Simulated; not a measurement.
The parent structure is Mg2Ge in the anti-fluorite structure (space group Fm-3m, No. 225; a = 6.4212 Å). Axes: x, y, z lie along the cube axes.

Method: plane-wave PAW DFT at the PBE level (unnamed code 420 eV), without spin-orbit coupling.

Strains are applied to the cell and any free atomic positions relax; under biaxial strain the out-of-plane vector relaxes too.

One change was made to it. Results:

The volume per atom falls by 0.286 Å³ (22.06 Å³ → 21.78 Å³); the valence-band top at Γ (three highest levels, from the VBM) goes from 0.00, 0.00, 0.00 eV to 0.00, 0.00, -0.07 eV; the band gap falls by 0.040 eV, from 0.17 eV to 0.12 eV.

Question: Which change produced these results?
A) biaxial strain −0.42 %, plane normal [111], relaxed out of plane
B) biaxial strain +0.83 %, plane normal [111], relaxed out of plane
C) biaxial strain −0.83 %, plane normal [111], relaxed out of plane

Answer: C, biaxial strain −0.83 %, plane normal [111], relaxed out of plane. For comparison, the valence-band top at Γ in the other runs: biaxial strain −0.42 %, plane normal [111], relaxed out of plane gives 0.00, 0.00, -0.03 eV; biaxial strain +0.83 %, plane normal [111], relaxed out of plane gives 0.00, -0.06, -0.06 eV.

No phonon test of stability was made. The zero or small gap of Mg2Ge can change with the level of theory.
